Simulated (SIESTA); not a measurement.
A self-consistent single point of NaCl (I4mm, 2 atoms in the cell) with SIESTA.

Method: GGA PBE, numerical atomic orbitals TZP, PseudoDojo PBE standard norm-conserving potentials (rewritten from UPF to PSML) in SIESTA 5.4.2.

The change in words: 1 x 1 x 1 supercell, one Cl atom moved by 0.02 angstrom along z. Reference geometry:
```
NaCl
1.0
    0.00000     2.82846     2.82846
    2.82846     0.00000     2.82846
    2.82846     2.82846     0.00000
Na Cl
1 1
Cartesian
  0.00000   0.00000   0.00000
  2.82846   2.82846   2.82846
```

Reference input (self-consistent single point, DFT, GGA PBE, numerical atomic orbitals TZP, PseudoDojo PBE standard norm-conserving potentials (rewritten from UPF to PSML)): XC.functional = GGA; XC.authors = PBE; potentials = PseudoDojo PBE standard; PAO.BasisSize = TZP; PAO.EnergyShift = 0.01 Ry; MeshCutoff = 350 Ry; kgrid.MonkhorstPack = 8 8 8; OccupationFunction = FD; ElectronicTemperature = 116.05 K; MaxSCFIterations = 150; SCF.Mixer.Method = Pulay; SCF.Mixer.Weight = 0.1. This run's input differs from it in these lines:

```diff
@@ -19,3 +19,3 @@
      0.000000000    0.000000000    0.000000000  1
-     5.345014754    5.345014754    5.345014754  2
+     5.345014754    5.345014754    5.382804009  2
 %endblock AtomicCoordinatesAndAtomicSpecies
```

The program printed (abridged):

```
        iscf     Eharris(eV)        E_KS(eV)     FreeEng(eV)     dDmax    Ef(eV) dHmax(eV)
   scf:    1    -1695.745244    -1692.870014    -1692.870014  1.109451 -4.449800  2.968766
   scf:    2    -1692.899832    -1692.885151    -1692.885151  0.029417 -4.663047  2.584997
   scf:    3    -1692.947246    -1692.922199    -1692.922199  0.125497 -5.849555  0.490971
   scf:    4    -1692.925811    -1692.924388    -1692.924388  0.057785 -6.262103  0.136332
   scf:    5    -1692.924154    -1692.924274    -1692.924274  0.004988 -6.307499  0.207583
   [... 2 lines left out ...]
   scf:    8    -1692.924489    -1692.924489    -1692.924489  0.000278 -6.178884  0.001435
   scf:    9    -1692.924489    -1692.924489    -1692.924489  0.000042 -6.178339  0.000559
   scf:   10    -1692.924489    -1692.924489    -1692.924489  0.000032 -6.177989  0.000001
   scf:   11    -1692.924489    -1692.924489    -1692.924489  0.000000 -6.177989  0.000001
SCF Convergence by DM+H criterion
max |DM_out - DM_in|         :     0.0000000163
max |H_out - H_in|      (eV) :     0.0000006556
SCF cycle converged after 11 iterations

Using DM_out to compute the final energy and forces

siesta: E_KS(eV) =            -1692.9245

siesta: E_KS - E_eggbox =     -1692.9245

siesta: Atomic forces (eV/Ang):
     1    0.000001    0.000001    0.030969
     2    0.000002    0.000002   -0.030082
   Tot    0.000003    0.000003    0.000887
   Max    0.030969
   Res    0.017626    sqrt( Sum f_i^2 / 3N )
   Max    0.030969    constrained

Stress tensor Voigt[x,y,z,yz,xz,xy] (kbar):       -0.26       -0.26       -0.29       -0.16       -0.16       -0.16
(Free)E + p*V (eV/cell)    -1692.9168
Target enthalpy (eV/cell)    -1692.9245

siesta: Program's energy decomposition (eV):
siesta: FreeEng =     -1692.924489

   [... lines left out ...]
siesta: Cell volume =         45.256412 Ang**3
siesta:           0.27309813          1.29914556  kBar
   [... lines left out ...]
               3Pdx2-y2
   2  6.954   1.471  -0.091   0.380   1.464   1.464   1.464  -0.241  -0.241
             -0.241   0.507   0.507   0.507   0.001   0.001   0.002   0.001

              0.002

mulliken: Qtot =       16.000

Mulliken Atomic Populations:
Atom #   charge [q] valence [e]  Species
     1    -0.045663    9.045663  Na
     2     0.045663    6.954337  Cl
 Total    -0.000000
```

The run converged in 11 iterations. Against the reference run the free energy is nearly the same (within 1 meV/atom), the pressure stays at 0.03 GPa, the largest force goes from 0.000 to 0.031 eV/Å and the gap on the mesh stays at 5.101 eV.

The starting cell has typed, rounded lattice constants, without a prior relaxation at this level. Its lattice was rescaled by up to half a per cent. For this run, on top of that: 1 x 1 x 1 supercell, one Cl atom moved by 0.02 angstrom along z. Values carry the incompleteness of an atom-centred basis. The shear stresses of -0.16 kbar are a numerical artefact, present in the reference run too: by symmetry they are zero in both structures. The Mulliken charges, with Na slightly negative and Cl slightly positive, are an artefact of sharing electrons among overlapping diffuse orbitals: Na is the cation in NaCl.
